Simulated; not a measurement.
CeO2: thickness series

Take CeO₂ in the fluorite structure (space group Fm-3m, No. 225; a = 5.437 Å) as the base. Axes: x, y, z lie along the cube axes.

Free-standing slabs (3 atom(s) a layer) normal to [111] with 15 Å of vacuum; in-plane cell held at bulk. Atoms are relaxed in the slabs of 2 to 6 layers; the 1-layer slab keeps the bulk atomic positions, so its gap is that of an unrelaxed layer.

Calculations: plane-wave PAW DFT at the r2SCAN level (unnamed code 500 eV), without spin-orbit coupling.

Notes on the quantities. excess energy per area of both faces: slab less bulk energy over the cell's area: twice a surface energy.

| case | band gap | change of the spacing d23 from its bulk value of 0.785 Å | thickness between the outermost nuclei | excess energy per area of both faces |
|---|---|---|---|---|
| base | 2.20 eV | – | – | – |
| 1 layer | 2.08 eV | – | 1.57 Å | – |
| 2 layers | [?] | [?] | 4.60 Å | [?] |
| 3 layers | 2.15 eV | +0.7 % | 7.75 Å | 1.73 J/m² |
| 4 layers | 2.15 eV | +0.7 % | 10.89 Å | 1.73 J/m² |
| 5 layers | 2.15 eV | +0.7 % | 14.02 Å | 1.73 J/m² |
| 6 layers | 2.15 eV | +0.7 % | 17.16 Å | 1.73 J/m² |

### Question
Some entries are withheld; estimate them.

### Answer

- 2 layers, band gap: 2.11 eV
- 2 layers, change of the spacing d23 from its bulk value of 0.785 Å: +2.5 %
- 2 layers, excess energy per area of both faces: 1.72 J/m²

Slab and bulk use different k-meshes, which limits the precision of the excess energy. No phonon test of stability was made. Seeded moments were not kept for the base. The final runs are not spin-polarised.
